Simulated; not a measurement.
CrCl2 (Pnnm, No. 58) was calculated with PBE0 (PAW).

Settings: plane-wave cutoff 500 eV, 4×4×6 k mesh (along the axes of the cell as run), gaussian smearing 0.02 eV, spin-polarised with ferromagnetic order (both Cr moments parallel), scalar-relativistic PAW data made under PBE.

Cell (relaxed with r²SCAN):

```
CrCl2
1.0
    6.04374     0.00000     0.00000
    0.00000     6.64818     0.00000
    0.00000     0.00000     3.48785
Cr Cl
2 4
Cartesian
  3.02187   3.32409   1.74392
  0.00000   0.00000   0.00000
  4.72505   0.95660   1.74392
  1.31869   5.69158   1.74392
  1.70318   2.36749   0.00000
  4.34055   4.28069   0.00000
```

What does this level give for the band gap?


- band gap = 3.93 eV (on the SCF k mesh)

Note: the magnetic order was assumed, not searched for or taken from measurement; cell and atoms aren't relaxed at this level (largest force component 0.05 eV/Å, pressure 0.8 GPa).

Static lattice: no zero-point or thermal effects.

The program is a quantum-chemistry and plane-wave code.
